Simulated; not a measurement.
**Cost against accuracy: basis.ecutwfc for P2O5 (Pnma, 28 atoms in the cell)**

Cell: a = 9.3657 Å, b = 5.0126 Å, c = 7.2855 Å, α = 90.00°, β = 90.00°, γ = 90.00°.

Method: r2SCAN, default PAW files made with PBE (plane waves).

Base settings: basis.ecutwfc = 500 eV; kpoints.mp_grid.grid = 3 4 3; hamiltonian.xc = r2scan; hamiltonian.pseudopotentials = {kind: paw} (the program's default PAW files); scf.occupations.method = gaussian; scf.occupations.width = 0.1 eV.

Misses are taken against the tightest run, 1000 eV, which need not be fully converged itself. The energy is the free energy per atom.

The count of work is k-points × plane waves × bands × iterations; it is no time, and leaves out set-up, grids and terms that scale otherwise. Core times come from one kind of shared machine and are given to one figure; runs under 30 s give none.

The program's pressure holds its estimate of the finite-basis (Pulay) stress, which hides part of the cutoff error; the uncorrected pressure shows it.

The starting cell comes from a database of published, mostly measured structures (it also holds non-ambient and calculated ones), without a prior relaxation at this level. Its lattice was rescaled by a random factor within 2.5 % of one. In the base run, with a pressure of about -11 GPa the cell is away from its equilibrium volume at this level. In the base run, forces exceed 1 eV/Å. The program's pressure includes its estimate of the finite-basis (Pulay) stress.

| basis.ecutwfc | energy less reference (meV/atom) | pressure less reference (GPa) | largest difference in the force on any atom (eV/Å) | uncorrected pressure less reference (GPa) | count of work / reference | core time / reference (rough) |
|---|---|---|---|---|---|---|
| 200 eV | 4931.41 | 1.35 | 1.104 | -201.74 | 0.089 | – |
| 250 eV | 1344.31 | 5.05 | 0.792 | -77.50 | 0.13 | – |
| 300 eV | 304.00 | 0.53 | 0.047 | -24.17 | 0.16 | 0.2 |
| 350 eV | 60.19 | -0.07 | 0.011 | -6.31 | 0.18 | – |
| 400 eV | 11.58 | 0.02 | 0.004 | -1.11 | 0.25 | 0.2 |
| 450 eV | 5.18 | 0.04 | 0.004 | -0.06 | 0.30 | 0.2 |
| 500 eV | 4.33 | 0.03 | 0.003 | -0.03 | 0.35 | 0.2 |
| 575 eV | 2.45 | 0.02 | 0.003 | -0.09 | 0.44 | 0.3 |
| 650 eV | 1.12 | 0.01 | 0.001 | -0.03 | 0.47 | 0.4 |
| 750 eV | 0.69 | 0.01 | 0.000 | 0.00 | 0.65 | 0.5 |
| 875 eV | 0.33 | 0.00 | 0.000 | -0.01 | 0.82 | 0.8 |
| 1000 eV | 0.00 | 0.00 | 0.000 | 0.00 | 1.0 | 1 |

Coarsest setting among those run that, with all tighter ones, holds the energy within 20 meV/atom of the reference: 400 eV, off by 12 meV/atom; it needs 0.25 of the reference's count of work and about 0.2 of the reference's time.

Coarsest setting among those run that, with all tighter ones, holds the energy within 10 meV/atom of the reference: 450 eV, off by 5.2 meV/atom; it needs 0.30 of the reference's count of work and about 0.2 of the reference's time.

The step from 300 eV to 650 eV: it takes the miss in the energy from 300 to 1.1 meV/atom, for 2.8 times the count of work and roughly 2 times the time.

Keys are those of the program.
